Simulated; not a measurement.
A bare RuAl wire along [100], square section, 18 atoms a period, off equilibrium:

```
CELL_PARAMETERS angstrom
     18.50000     0.00000     0.00000
      0.00000    18.50000     0.00000
      0.00000     0.00000     3.00000
ATOMIC_POSITIONS crystal
  Ru 0.29730 0.29730 0.00000
  Ru 0.29730 0.45946 0.00000
  Ru 0.29730 0.62162 0.00000
  Al 0.37838 0.37838 0.50000
  Al 0.37838 0.54054 0.50000
  Al 0.37838 0.70270 0.50000
  Ru 0.45946 0.29730 0.00000
  Ru 0.45946 0.45946 0.00000
  Ru 0.45946 0.62162 0.00000
  Al 0.54054 0.37838 0.50000
  Al 0.54054 0.54054 0.50000
  Al 0.54054 0.70270 0.50000
  Ru 0.62162 0.29730 0.00000
  Ru 0.62162 0.45946 0.00000
  Ru 0.62162 0.62162 0.00000
  Al 0.70270 0.37838 0.50000
  Al 0.70270 0.54054 0.50000
  Al 0.70270 0.70270 0.50000
```

Computed with PBE (plane waves to 420 eV, PAW). Mesh 1×1×20. No spin polarisation, so a magnetic state wasn't tested. One-dimensional cell, images about 11 Å apart. An idealised model, cut from the bulk lattice. Fermi–Dirac width 0.05 eV.

### Question
What forces act on the atoms (eV/Å, in the order given)?

### Answer
```csv
atom,Fx,Fy,Fz
Ru1,1.638,1.638,0.000
Ru2,0.763,-0.424,0.000
Ru3,1.065,-0.245,0.000
Al4,-0.409,-0.409,0.000
Al5,-0.425,0.017,0.000
Al6,-0.469,-1.231,0.000
Ru7,-0.424,0.763,0.000
Ru8,-0.293,-0.293,0.000
Ru9,-0.136,1.066,0.000
Al10,0.017,-0.425,0.000
Al11,-0.073,-0.073,0.000
Al12,-0.219,-1.242,0.000
Ru13,-0.245,1.065,0.000
Ru14,1.066,-0.136,0.000
Ru15,1.005,1.005,0.000
Al16,-1.231,-0.469,0.000
Al17,-1.242,-0.219,0.000
Al18,-0.387,-0.387,0.000
```
